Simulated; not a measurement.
# A computed series for CsPbBr3: response to strain

Take CsPbBr3 in the cubic perovskite structure (space group Pm-3m, No. 221; a = 5.7702 Å) as the base. Axes: x, y, z lie along the cube axes.

Strains are applied to the cell and any free atomic positions relax; under biaxial strain the out-of-plane vector relaxes too.

Calculations: LDA, no spin-orbit coupling.

Notes on the quantities. in-plane stress: mean in-plane stress (compression positive).

```tsv
variant	shortest interatomic distance	in-plane stress	band gap	hole mass
base	288.5 pm	–	1.17 eV	0.11 mₑ (at R)
biaxial strain +0.60 %, plane normal [001], relaxed out of plane	288.1 pm	-0.4 GPa	1.19 eV	–
biaxial strain +1.20 %, plane normal [001], relaxed out of plane	287.7 pm	-0.7 GPa	1.22 eV	0.11 mₑ out of plane, 0.12 mₑ in plane (at R)
biaxial strain +1.80 %, plane normal [001], relaxed out of plane	287.4 pm	-1.1 GPa	1.24 eV	0.11 mₑ out of plane, 0.13 mₑ in plane (at R)
biaxial strain +2.40 %, plane normal [001], relaxed out of plane	287.0 pm	-1.4 GPa	1.27 eV	0.11 mₑ out of plane, 0.13 mₑ in plane (at R)
biaxial strain +3.00 %, plane normal [001], relaxed out of plane	286.6 pm	-1.7 GPa	1.29 eV	0.11 mₑ out of plane, 0.14 mₑ in plane (at R)
```

Spin-orbit coupling, missing from the scalar runs, can matter with Pb. Masses are band curvatures over ±0.01 Å⁻¹ around the edge. No phonon test of stability was made. Many cubic perovskites are stable only at high temperature; tilts and polar distortions were not tested. This is not the structure that CsPbBr3 has at room temperature and ambient pressure.
